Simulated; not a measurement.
By PBEsol, the system below comes out a metal.

Crystal: Sb (I4/mcm, not sure to be the ambient phase, 4 atoms a cell, 32.9 Å³ an atom); planes in its conventional cell.

Calculation: PBEsol (plane waves, PAW).

G/A = (e²/h) × open channels of both spins per area, as a mean over 0.1 eV about the Fermi level, without spin-orbit coupling, for the cells as given.

```tsv
plane	area (Å²)	G/A (10¹⁵ S/m²)
(100)	32.7	0.47
(101)	36.4	___
```

### Question
Some entries are withheld; supply them.

### Answer

- (101), G/A (10¹⁵ S/m²): 1.0
